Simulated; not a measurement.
Consider ZrS2 in the CdI2 type structure (space group P-3m1, No. 164; a = 3.578 Å, c = 5.540 Å; layered, stacked along the Cartesian z axis).

Method: PBEsol-D3(BJ) (plane waves to 420 eV, PAW, scalar-relativistic without spin-orbit coupling).

Before the change:

```
Quantity                           Result
-----------------------------  ----------
Density                        4.20 g/cm³
Band gap                          0.29 eV
Shortest interatomic distance     2.534 Å
```

One thing is altered: the layers are restacked (two layers a cell, second shifted by a/√3 one way, start P-3m1; a/√3 is a third of the long diagonal of a hexagonal layer's cell, and shifts in brackets are in units of the in-plane vectors) and relaxed.

Starting cell:

```yaml
crystal:
  lattice:
    - [-1.78903, -3.09870, 0.00000]
    - [-1.78903, 3.09870, 0.00000]
    - [0.00000, 0.00000, -11.07965]
  atoms:
    - { symbol: S, position: [0.66667, 0.33333, 0.00000] }
    - { symbol: Zr, position: [0.00000, 0.00000, 0.86762] }
    - { symbol: S, position: [0.33333, 0.66667, 0.73525] }
    - { symbol: S, position: [0.00000, 0.00000, 0.50000] }
    - { symbol: Zr, position: [0.33333, 0.66667, 0.36762] }
    - { symbol: S, position: [0.66667, 0.33333, 0.23525] }
```

Question: Predict the new density.

Answer: The density decreases by 0.25 g/cm³ (4.20 g/cm³ → 3.95 g/cm³).

Question: What does the calculation give for the gap character after the change?

Answer: The gap character (in this cell's own zone, which can be folded) amounts to indirect, K–Γ (80 % along) → M.

Question: What happens to the energy relative to the base?

Answer: The energy grows by 31 meV/atom.

Question: How does this affect the band gap?

Answer: The band gap goes up by 0.02 eV (0.29 eV → 0.31 eV).

Question: Estimate the effect on the shortest interatomic distance.

Answer: The shortest interatomic distance stays essentially unchanged (2.534 Å against 2.533 Å).

Stability against distortions was not tested. The zero or small gap of ZrS2 can change with the level of theory.

The program is an electronic-structure code.
